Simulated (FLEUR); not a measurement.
A self-consistent single point of BeO (P6_3mc, 4 atoms in the cell) with FLEUR.

Method: PBE, all-electron FLAPW (FLEUR), scalar-relativistic valence.

The change in words: lattice scaled by 0.98. Reference geometry:
```xyz
4
Lattice="2.6673 0.0000 0.0000 -1.3337 2.3100 0.0000 0.0000 0.0000 4.3323" Properties=species:S:1:pos:R:3 pbc="T T T"
Be     0.0000     1.5400     0.0007
Be     1.3337     0.7700     2.1668
O      0.0000     1.5400     1.6347
O      1.3337     0.7700     3.8009
```

Reference input (self-consistent single point, DFT, PBE, all-electron FLAPW (FLEUR), scalar-relativistic valence): Kmax = 4.2 1/bohr; GmaxXC = 12.6 1/bohr; xcFunctional = pbe; jspins = 1; l_soc = F; mode = hist; fermiSmearingEnergy = 0.0001 Htr; mesh (inpgen div1-3) = 7 7 4; inpgen gamma flag = true; Gmax = 12.6 1/bohr; numbands = 0; maxIterBroyd = 15. This run's input differs from it in these lines:

```diff
@@ -3,5 +3,5 @@
 &input film=f /
-5.0405368458 0.0000003718 0.0000000000
--2.5202687449 4.3652327713 0.0000000000
-0.0000000000 0.0000000000 8.1867849007
+4.9397254705 0.0000008804 0.0000000000
+-2.4698634976 4.2779273050 0.0000000000
+0.0000000000 0.0000000000 8.0230495806
 1.0
@@ -45,5 +45,5 @@
          <bravaisMatrix>
-            <row-1>    5.0405368458000002     0.0000003718000000     0.0000000000000000</row-1>
-            <row-2>   -2.5202687449000001     4.3652327712999996     0.0000000000000000</row-2>
-            <row-3>    0.0000000000000000     0.0000000000000000     8.1867849006999993</row-3>
+            <row-1>    4.9397254705000000     0.0000008804000000     0.0000000000000000</row-1>
+            <row-2>   -2.4698634976000000     4.2779273050000004     0.0000000000000000</row-2>
+            <row-3>    0.0000000000000000     0.0000000000000000     8.0230495806000004</row-3>
          </bravaisMatrix>
```

Log, with long lists cut:

```
 Iteration:     1   Distance:      27.08641736 me/bohr^3
 Iteration:     2   Distance:      24.11521796 me/bohr^3
 Iteration:     3   Distance:      10.20301951 me/bohr^3
 Iteration:     4   Distance:       3.36204015 me/bohr^3
 Iteration:     5   Distance:       0.62556061 me/bohr^3
   [... 5 lines left out ...]
 Iteration:    11   Distance:       0.00082860 me/bohr^3
 Iteration:    12   Distance:       0.00015684 me/bohr^3
 Iteration:    13   Distance:       0.00002200 me/bohr^3
 Iteration:    14   Distance:       0.00000434 me/bohr^3
 Reset of history
 Run finished successfully
 Stop message:
   Structural relaxation: new displacements generated

[file out, last iteration]
             iter=     15
[...]
          total density-effective poten   -2.6728604678E+02
          total charge density-energy d   -2.3177959803E+01
 Updated energy parameters for spin:           1
[...]
 fermi energy and band-weighting factors:

[...]
FERMIE:
          first approx. to ef    (T=0)  :   0.201424 htr   (energy of the highest occ. eigenvalue)
          number of occ. states  (T=0)  :        192
          first approx. to seigv (T=0)  :  -0.643033 htr
          sum of weights of occ. states :   8.000000
          sum of semicore charge        :   0.000000 e
FERHIS:  Fermi-Energy by histogram:
          bandgap                     :   0.322206 htr
   [... lines left out ...]
          charge neutrality (T=0)     :   0.000000    (zero if the highest occ. eigenvalue is "entirely" occupied)
 Direct bandgap for spin            1 :   0.32220601892090761       Htr
 ---->    free energy=                      -180.2750340488 htr
   [... lines left out ...]
      extrapolation for T->0
 ---->    total electron energy=            -180.2750340488 htr
 ***** TOTAL FORCES ON ATOMS *****
 TOTAL FORCE FOR ATOM TYPE=  1  X=  2.470   Y= -1.426   Z=  0.001
                       FX_TOT= 0.000000 FY_TOT= 0.000000 FZ_TOT=-0.000344
 TOTAL FORCE FOR ATOM TYPE=  2  X=  2.470   Y= -1.426   Z=  3.027
                       FX_TOT= 0.000000 FY_TOT= 0.000000 FZ_TOT= 0.000365
```

The run converged in 14 iterations. FLEUR gives forces in its relaxation mode, with a further iteration, so its stop message speaks of a relaxation. Against the reference run the free energy rises by 51.7 meV/atom and the gap on the mesh goes from 8.073 to 8.768 eV.

The starting cell comes from a database of computed structures (which also holds hypothetical and non-ambient phases and stackings), without a prior relaxation at this level. Its lattice was rescaled by a random factor within 2.5 % of one. For this run, on top of that: lattice scaled by 0.98. Values depend on the basis (sphere radii, cutoffs, local orbitals), which need not be converged.
